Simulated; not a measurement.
Consider the following.

Host crystal: W2C, a metal or without a clear band gap (PBE).

End structure of Cl on the 1x1 (0001) surface of W2C (cut with top plane 3 W), one in a 1x1 cell, started at the site 'top W':

```yaml
crystal:
  lattice:
    - [5.24244, 0.00000, 0.00000]
    - [-2.62122, 4.54009, 0.00000]
    - [0.00000, 0.00000, 26.50000]
  atoms:
    - { symbol: W, position: [0.00000, 0.68516, 0.36822] }
    - { symbol: W, position: [0.31484, 0.31484, 0.36822] }
    - { symbol: W, position: [0.68516, 0.00000, 0.36822] }
    - { symbol: C, position: [0.33333, 0.66667, 0.40871] }
    - { symbol: C, position: [0.66667, 0.33333, 0.40871] }
    - { symbol: W, position: [0.00000, 0.33102, 0.45508] }
    - { symbol: W, position: [0.33102, 0.00000, 0.45508] }
    - { symbol: W, position: [0.66898, 0.66898, 0.45508] }
    - { symbol: C, position: [0.00000, 0.00013, 0.49973] }
    - { symbol: W, position: [0.00000, 0.66992, 0.54496] }
    - { symbol: W, position: [0.33043, 0.33065, 0.54497] }
    - { symbol: W, position: [0.66957, 0.00023, 0.54497] }
    - { symbol: C, position: [0.33338, 0.66699, 0.59110] }
    - { symbol: C, position: [0.66662, 0.33361, 0.59110] }
    - { symbol: W, position: [0.00000, 0.31483, 0.63184] }
    - { symbol: W, position: [0.31447, 0.00020, 0.63188] }
    - { symbol: W, position: [0.68553, 0.68573, 0.63188] }
    - { symbol: Cl, position: [0.00000, 0.00083, 0.70387] }
```

Slab: 18 atoms, 7.0 Å thick at the start under the adsorbate (thin: gaps and levels are the slab's own); k 6x6x1, smearing 0.1 eV, dipole-corrected; 8 atoms held, the rest relaxed; held to the start's symmetry, so lower structures may exist; no spin, no spin-orbit, no U, no dispersion correction. At the end it is bonded to 3 W. In PBE it is, or lies within 0.03 eV of, the lowest of the starts that converged.

A negative adsorption energy means that the adsorbate is more stable on the surface than in its reference.

Q: What adsorption energy against ½ Cl2(g) does the program with PBE give?

A: -3.03 eV

Q: Estimate the change of the work function that PBE returns for this input.

A: -0.65 eV

Q: What is the computed work function of the top face (PBE)?

A: 4.30 eV
